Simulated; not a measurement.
Starting structure for SiCl3 on the (100) surface of germanium (p(2x2) alternately buckled dimers; a constructed slab, bottom: dihydride, held), one in a cell of 66 Å², started at the site 'top Ge'.

```xyz
44
Lattice="8.1459 0.0000 0.0000 0.0000 8.1459 0.0000 0.0000 0.0000 30.5000" Properties=species:S:1:pos:R:3 pbc="T T T"
Ge     2.0365     0.0000    10.6178
Ge     6.1094     0.0000    10.6178
Ge     2.0365     4.0729    10.6178
Ge     6.1094     4.0729    10.6178
Ge     2.0365     2.0365    12.0578
Ge     6.1094     2.0365    12.0578
Ge     2.0365     6.1094    12.0578
Ge     6.1094     6.1094    12.0578
Ge    -0.0164     2.0385    13.4840
Ge     4.0894     2.0344    13.4840
Ge    -0.0164     6.1074    13.4840
Ge     4.0894     6.1115    13.4840
Ge    -0.0696     0.0000    14.9154
Ge     4.0857     0.0000    14.9220
Ge    -0.0127     4.0729    14.9220
Ge     4.1425     4.0729    14.9154
Ge     1.9986     0.0000    16.2559
Ge     6.0767     0.0000    16.4488
Ge     2.0744     4.0729    16.2559
Ge     6.1421     4.0729    16.4488
Ge     2.0365     2.0365    17.6672
Ge     6.1094     2.0365    17.9256
Ge     2.0365     6.1094    17.6672
Ge     6.1094     6.1094    17.9256
Ge     0.0882     1.9041    19.2789
Ge     3.9847     2.1688    19.2789
Ge     0.0882     6.2417    19.2789
Ge     3.9847     5.9771    19.2789
Ge     0.6398     0.0000    20.9146
Ge     3.0562     0.0000    20.0425
Ge     1.0167     4.0729    20.0425
Ge     3.4331     4.0729    20.9146
H      3.2426     0.0000     9.6127
H      0.8304     0.0000     9.6127
H      7.3155     0.0000     9.6127
H      4.9033     0.0000     9.6127
H      3.2426     4.0729     9.6127
H      0.8304     4.0729     9.6127
H      7.3155     4.0729     9.6127
H      4.9033     4.0729     9.6127
Si     0.6398     0.0000    23.2546
Cl     2.5598     0.0000    23.9546
Cl    -0.3202     1.6628    23.9546
Cl    -0.3202    -1.6628    23.9546
```

The numbers are results of PBE (plane waves to 420 eV, PAW), not measurements.

Model: 44-atom slab, 11.3 Å thick at the start with caps and adatoms under the adsorbate (thin: gaps and levels are the slab's own), 3x3x1 mesh, Fermi-Dirac 0.01 eV, dipole correction, 24 atoms held, the rest relaxed; start symmetry kept, larger cells not searched; spin-polarised, no spin-orbit, no U, no dispersion correction. Held atoms (counted from 1): 1, 2, 3, 4, 5, 6, 7, 8, 9, 10, 11, 12, 13, 14, 15, 16, 33, 34, 35, 36, 37, 38, 39, 40.

Question: Which atoms move most when this structure relaxes, how far, and what energy is gained?

Answer: the energy falls by 0.58 eV. The run ends with a moment of 0.0 μB a cell, a value that depends on the mesh. At the end it is bonded to Ge. In PBE it is, or lies within 0.03 eV of, the lowest of the starts that converged. Moves over a fifth of the largest (Å, atoms counted from 1):

| atom | Δx | Δy | Δz |
|---|---|---|---|
| Cl43 | -0.82 | 0.00 | -0.86 |
| Cl44 | -0.82 | 0.00 | -0.86 |
| Cl42 | -0.98 | 0.00 | 0.12 |
| Si41 | -0.61 | 0.00 | -0.54 |
| Ge29 | 0.18 | 0.00 | -0.48 |
| Ge30 | 0.29 | 0.00 | 0.24 |

Path of the relaxation:

```tsv
step	E − E_final (eV)	largest force component (eV/Å)
1	0.582	1.996
3	0.088	0.189
5	0.034	0.062
7	0.016	0.135
11	0.004	0.043
13	0.003	0.056
15	0.000	0.021
17	0.000	0.022
```
